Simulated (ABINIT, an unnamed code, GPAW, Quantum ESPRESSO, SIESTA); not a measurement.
# Mg3Sb2 (P-3m1, 5 atoms in the cell) computed with different codes at matched settings

Self-consistent single point.

```xyz
5
Lattice="4.5026 0.0000 0.0000 -2.2513 3.8993 0.0000 0.0000 0.0000 7.1339" Properties=species:S:1:pos:R:3 pbc="T T T"
Mg     0.0000     0.0000     0.0000
Mg     0.0000     2.5996     2.6154
Mg     2.2513     1.2998     4.5185
Sb     0.0000     2.5996     5.5064
Sb     2.2513     1.2998     1.6275
```

Shared settings, as the unnamed code writes them: kpoints.mp_grid.grid = 2 2 1; scf.occupations.method = fermi_dirac; scf.occupations.width = 0.05 eV. Potentials and cutoffs stand in the table.

```
code                                                                                                                                model  pressure (GPa)  largest force (eV/Å)       cutoff
----------------  -----------------------------------------------------------------------------------------------------------------------  --------------  --------------------  -----------
GPAW                                                                                         PBE, GPAW PAW datasets PBE (gpaw-data 1.0.1)            3.77                 0.042       800 eV
SIESTA            GGA PBE, numerical atomic orbitals DZP, PseudoDojo PBE standard norm-conserving potentials (rewritten from UPF to PSML)            6.08                 0.252  grid 400 Ry
Quantum ESPRESSO                                                                           PBE, GBRV 1.5 ultrasoft (PBE) pseudopotentials            3.89                 0.041        40 Ry
unnamed                                                                                                            PBE, default PAW files            3.90                 0.041       420 eV
ABINIT                                                           PBE, norm-conserving pseudopotentials (PseudoDojo nc-sr-05 PBE standard)            3.93                 0.047        42 Ha
```

Size of the force on each atom (eV/Å): Sizes of forces hide their directions.

```
code                Mg1    Mg2    Mg3    Sb4    Sb5
----------------  -----  -----  -----  -----  -----
GPAW              0.000  0.042  0.042  0.030  0.030
SIESTA            0.000  0.107  0.107  0.252  0.252
Quantum ESPRESSO  0.000  0.041  0.041  0.019  0.019
unnamed           0.000  0.041  0.041  0.018  0.018
ABINIT            0.000  0.047  0.047  0.017  0.017
```

On the unnamed code's run: spin-orbit coupling is off.

The spread over the programs that give each value: pressure within 2.31 GPa; largest force within 0.211 eV/Å.

SIESTA uses small atom-centred bases, whose incompleteness enters pressures, forces and empty levels differently from a plane-wave cutoff. The unnamed code's pressure is given at a fixed set of plane waves, as the other plane-wave codes print theirs. In the pressure, SIESTA (by 2.19) lies more than 1 GPa from the median of the plane-wave programs. In the force vectors, SIESTA (by 0.271) lies more than 0.08 eV/Å from the median of the plane-wave programs.

On the base mesh (7 7 4) the same programs gave: the unnamed code pressure 3.11 GPa; Quantum ESPRESSO pressure 3.10 GPa; ABINIT pressure 3.14 GPa; GPAW pressure 2.99 GPa; SIESTA pressure 4.86 GPa, gap on the mesh 0.186 eV.

The values differ from the base mesh's, so the mesh still matters here: the table compares the programs at equal settings.

The starting cell comes from a database of computed structures (which also holds hypothetical and non-ambient phases and stackings), without a prior relaxation at this level. Its lattice was rescaled by a random factor within 2.5 % of one.

Left out of this page: CP2K (on another mesh); Elk and FLEUR (not drawn, or without a comparable value).

Keys are those of the unnamed code.
